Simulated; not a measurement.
Formation energy of the localised charge states of N on the C site in metastable hexagonal diamond (lonsdaleite, C in P6_3/mmc; not graphite, which shares this space group) (start: the C site; 128-site cell, 2×2×2 Γ-centred sampling) against the Fermi level, host crystal and elements as references (Δμ(C) = 0.16 eV, Δμ(N) = 0.00 eV; N taken from its element, since no compound that bounds it was computed at this level; only phases computed here count, gases as isolated molecules at 0 K). All values below come from PBE, PAW (plane waves to 420 eV).

Charges with a result: +2, +1, 0, −1, −2. Others weren't obtained, and one of them could lie lower, also by skipping a charge.

Set-up: 128-site cell; 2×2×2 Γ-centred k-points; host gap 3.35 eV; charged states image-corrected; not converged in cell size; flagged in the runs: a doubtful potential alignment, a host whose relaxation on this sampling wasn't shown to rest.

Left out: charge +2 (carrier in host band states); charge −1 (level within 0.1 eV of a band edge or past it); charge −2 (carrier in host band states).

| E_F − E_VBM (eV) | q = +1 | q = 0 |
|---|---|---|
| 0.00 | 1.50 | 3.87 |
| 0.42 | 1.92 | 3.87 |
| 0.84 | 2.34 | 3.87 |
| 1.26 | 2.76 | 3.87 |
| 1.68 | 3.17 | 3.87 |
| 2.10 | 3.59 | 3.87 |
| 2.52 | 4.01 | 3.87 |
| 2.94 | 4.43 | 3.87 |
| 3.35 | 4.85 | 3.87 |

Crossings of the lowest lines: (+1/0) at 2.37 eV.
